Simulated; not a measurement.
## C49 TiSi2 (0 1 0) on silicon (0 0 1), Sb on 2 of 4 substrate sites at each interface (film strained to the substrate, started from cuts of the bulks and a machine-learned relaxation; slabs Si44Sb4 and Ti20Si40, which can lie off the formulas)

A periodic stack without vacuum, C49 TiSi2 (0 1 0) on silicon (0 0 1), Sb on 2 of 4 substrate sites at each interface (film strained to the substrate, started from cuts of the bulks and a machine-learned relaxation; slabs Si44Sb4 and Ti20Si40, which can lie off the formulas): substrate slab Si44Sb4, film Ti20Si40, surface cells [[2, 0], [2, 2]] and [[-1, 2], [-2, -1]], film strained by -3.3 and -2.5 %, outermost planes Si/Si and Si/Si as cut, which need not be the usual terminations and can put a slab off its formula.

The start was prepared with a machine-learned potential, and the result is one local minimum, with the in-plane cell held and forces under 0.04 eV/Å; the film can end far from its bulk form.

Calculation: PBE (plane waves to 420 eV, PAW). Spin–orbit coupling is left out; the runs are not spin-polarised. Its k-point mesh 4×4×1, Fermi–Dirac width 0.05 eV.

The interface area is 59.8 Å² and the period comes out as 31.94 Å. The heights between the nearest atoms of the two slabs at the two interfaces is 1.41 and 1.41 Å, the Si–Si contacts across the interfaces within 1.22 times the sum of covalent radii is 6, mean 2.45 Å and the Sb–Si contacts across the interfaces within 1.22 times the sum of covalent radii is 4, mean 2.69 Å. The Sb–Ti contacts across the interfaces within 1.22 times the sum of covalent radii is 4, mean 3.03 Å. The Si–Ti contacts across the interfaces within 1.22 times the sum of covalent radii is 2, mean 2.81 Å. The hole barrier (PBE) is 0.50 eV and the electron barrier (PBE) comes out as 0.11 eV.

```yaml
crystal:
  lattice:
    - [7.73566, 0.00009, -0.03888]
    - [0.00010, 7.73565, 0.03870]
    - [0.16214, 1.77109, 31.94972]
  atoms:
    - { symbol: Si, position: [0.04291, 0.99087, 0.08517] }
    - { symbol: Si, position: [0.56275, 0.98233, 0.08015] }
    - { symbol: Si, position: [0.06595, 0.48224, 0.07808] }
    - { symbol: Si, position: [0.51180, 0.46740, 0.07933] }
    - { symbol: Sb, position: [0.29612, 0.03074, 0.03223] }
    - { symbol: Si, position: [0.81143, 0.04750, 0.03957] }
    - { symbol: Si, position: [0.28664, 0.50214, 0.02638] }
    - { symbol: Sb, position: [0.78914, 0.40552, 0.03650] }
    - { symbol: Si, position: [0.79855, 0.21583, 0.16536] }
    - { symbol: Si, position: [0.30069, 0.20750, 0.16911] }
    - { symbol: Si, position: [0.79567, 0.70807, 0.16470] }
    - { symbol: Si, position: [0.29913, 0.70997, 0.16416] }
    - { symbol: Si, position: [0.05786, 0.23152, 0.12541] }
    - { symbol: Si, position: [0.54185, 0.21681, 0.12448] }
    - { symbol: Si, position: [0.04562, 0.71890, 0.12211] }
    - { symbol: Si, position: [0.54863, 0.71351, 0.12019] }
    - { symbol: Si, position: [0.04530, 0.93507, 0.25170] }
    - { symbol: Si, position: [0.54928, 0.93760, 0.25125] }
    - { symbol: Si, position: [0.04765, 0.43997, 0.25105] }
    - { symbol: Si, position: [0.55004, 0.44343, 0.25168] }
    - { symbol: Si, position: [0.29658, 0.94314, 0.20947] }
    - { symbol: Si, position: [0.79789, 0.95027, 0.20737] }
    - { symbol: Si, position: [0.30067, 0.45389, 0.20905] }
    - { symbol: Si, position: [0.79720, 0.45165, 0.20865] }
    - { symbol: Si, position: [0.79686, 0.16941, 0.33609] }
    - { symbol: Si, position: [0.30035, 0.17004, 0.33621] }
    - { symbol: Si, position: [0.79781, 0.66754, 0.33914] }
    - { symbol: Si, position: [0.29695, 0.66268, 0.33644] }
    - { symbol: Si, position: [0.04860, 0.17875, 0.29367] }
    - { symbol: Si, position: [0.54829, 0.18071, 0.29309] }
    - { symbol: Si, position: [0.04414, 0.67487, 0.29487] }
    - { symbol: Si, position: [0.55081, 0.67905, 0.29513] }
    - { symbol: Si, position: [0.05759, 0.90854, 0.42039] }
    - { symbol: Si, position: [0.54213, 0.89311, 0.42127] }
    - { symbol: Si, position: [0.04550, 0.39296, 0.42318] }
    - { symbol: Si, position: [0.54799, 0.38609, 0.42540] }
    - { symbol: Si, position: [0.30041, 0.90579, 0.37684] }
    - { symbol: Si, position: [0.79884, 0.91380, 0.38031] }
    - { symbol: Si, position: [0.29925, 0.40473, 0.38106] }
    - { symbol: Si, position: [0.79477, 0.40228, 0.38082] }
    - { symbol: Sb, position: [0.78884, 0.03719, 0.50921] }
    - { symbol: Si, position: [0.28598, 0.12935, 0.51937] }
    - { symbol: Si, position: [0.81094, 0.68101, 0.50599] }
    - { symbol: Sb, position: [0.29553, 0.66032, 0.51319] }
    - { symbol: Si, position: [0.06549, 0.13558, 0.46762] }
    - { symbol: Si, position: [0.51119, 0.12032, 0.46650] }
    - { symbol: Si, position: [0.04215, 0.64666, 0.46025] }
    - { symbol: Si, position: [0.56246, 0.63551, 0.46535] }
    - { symbol: Ti, position: [0.40222, 0.48291, 0.94350] }
    - { symbol: Ti, position: [0.80871, 0.28056, 0.94422] }
    - { symbol: Ti, position: [0.20320, 0.07277, 0.94447] }
    - { symbol: Ti, position: [0.60119, 0.87798, 0.94318] }
    - { symbol: Ti, position: [0.00459, 0.68124, 0.94379] }
    - { symbol: Ti, position: [0.70403, 0.61079, 0.81725] }
    - { symbol: Ti, position: [0.10381, 0.41018, 0.81752] }
    - { symbol: Ti, position: [0.50434, 0.21020, 0.81777] }
    - { symbol: Ti, position: [0.90468, 0.01026, 0.81726] }
    - { symbol: Ti, position: [0.30378, 0.81020, 0.81691] }
    - { symbol: Si, position: [0.40425, 0.51453, 0.79848] }
    - { symbol: Si, position: [0.80419, 0.31503, 0.79834] }
    - { symbol: Si, position: [0.20439, 0.11543, 0.79826] }
    - { symbol: Si, position: [0.60415, 0.91553, 0.79846] }
    - { symbol: Si, position: [0.00376, 0.71468, 0.79852] }
    - { symbol: Si, position: [0.70456, 0.57530, 0.96295] }
    - { symbol: Si, position: [0.11525, 0.37179, 0.96709] }
    - { symbol: Si, position: [0.50264, 0.17862, 0.95625] }
    - { symbol: Si, position: [0.89678, 0.96964, 0.97241] }
    - { symbol: Si, position: [0.30035, 0.76577, 0.98234] }
    - { symbol: Si, position: [0.50358, 0.69500, 0.88130] }
    - { symbol: Si, position: [0.90562, 0.49405, 0.88170] }
    - { symbol: Si, position: [0.30358, 0.29426, 0.88149] }
    - { symbol: Si, position: [0.70412, 0.09406, 0.88159] }
    - { symbol: Si, position: [0.10346, 0.89349, 0.88171] }
    - { symbol: Si, position: [0.60554, 0.39486, 0.88145] }
    - { symbol: Si, position: [0.00469, 0.19357, 0.88186] }
    - { symbol: Si, position: [0.40266, 0.99366, 0.88118] }
    - { symbol: Si, position: [0.80381, 0.79389, 0.88188] }
    - { symbol: Si, position: [0.20437, 0.59473, 0.88182] }
    - { symbol: Ti, position: [0.50441, 0.73278, 0.72785] }
    - { symbol: Ti, position: [0.90479, 0.53272, 0.72839] }
    - { symbol: Ti, position: [0.30398, 0.33236, 0.72873] }
    - { symbol: Ti, position: [0.70424, 0.13320, 0.72838] }
    - { symbol: Ti, position: [0.10394, 0.93260, 0.72814] }
    - { symbol: Ti, position: [0.60151, 0.46335, 0.60243] }
    - { symbol: Ti, position: [0.00487, 0.26696, 0.60189] }
    - { symbol: Ti, position: [0.40234, 0.06843, 0.60222] }
    - { symbol: Ti, position: [0.80884, 0.86637, 0.60143] }
    - { symbol: Ti, position: [0.20323, 0.65854, 0.60109] }
    - { symbol: Si, position: [0.50266, 0.77051, 0.58933] }
    - { symbol: Si, position: [0.89690, 0.56955, 0.57315] }
    - { symbol: Si, position: [0.30084, 0.37077, 0.56346] }
    - { symbol: Si, position: [0.70490, 0.17039, 0.58272] }
    - { symbol: Si, position: [0.11547, 0.96901, 0.57849] }
    - { symbol: Si, position: [0.60429, 0.42848, 0.74725] }
    - { symbol: Si, position: [0.00396, 0.22776, 0.74716] }
    - { symbol: Si, position: [0.40441, 0.02752, 0.74725] }
    - { symbol: Si, position: [0.80414, 0.82794, 0.74736] }
    - { symbol: Si, position: [0.20450, 0.62818, 0.74744] }
    - { symbol: Si, position: [0.40284, 0.54794, 0.66445] }
    - { symbol: Si, position: [0.80407, 0.34864, 0.66377] }
    - { symbol: Si, position: [0.20458, 0.14936, 0.66382] }
    - { symbol: Si, position: [0.60572, 0.94935, 0.66421] }
    - { symbol: Si, position: [0.00487, 0.74826, 0.66378] }
    - { symbol: Si, position: [0.70432, 0.64856, 0.66404] }
    - { symbol: Si, position: [0.10375, 0.44814, 0.66395] }
    - { symbol: Si, position: [0.50385, 0.24947, 0.66437] }
    - { symbol: Si, position: [0.90583, 0.04862, 0.66392] }
    - { symbol: Si, position: [0.30376, 0.84874, 0.66411] }
```
